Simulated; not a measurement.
Electronic stopping of a P ion moving along [001] in Si (Fd-3m), on the centre line of the channel, 1.37 Å from the nearest row of atoms; real-time TDDFT, PBE density-functional theory (plane waves, PAW). Slow rows in gapped hosts use an absorbing far layer, the others a pair of k-points in a longer cell.

| v (atomic units) | S_e (eV/Å) | energy (keV) |
|---|---|---|
| 0.15 | 6.73 | 17.3 |
| 0.2 | 8.85 | 30.7 |
| 0.3 | 12.5 | 69.1 |
| 0.4 | 16.8 | 123 |
| 0.6 | ? | ? |
| 0.8 | 43.0 | 492 |
| 1 | 58.8 | 768 |

Task: Fit a line through the origin to S_e (y) against v (x) over the rows shown, predict the withheld row, and say how far to trust it.

Result: With y = b x, b = Σxy/Σx² = 106.4/1.953 = 54.5. The largest residual of the fit is 5.0. At x = 0.6 it predicts 32.7; the computed value is 27.4, so the interpolation misses by +5.3 (+19.4 %). The form of the fit is imposed, not derived, and one withheld row is a single test of it.

Host atoms are fixed, cores are frozen and nuclear stopping is left out; the value is of this one path, not of a random one. The dependence on the size of the cell was not tested for this case.

At 0.15 atomic units the program warned about the path (an absorbing layer too near a slow ion, or a frozen shell that the ion may open), so those values are less certain.

The program is a quantum-chemistry and plane-wave code.
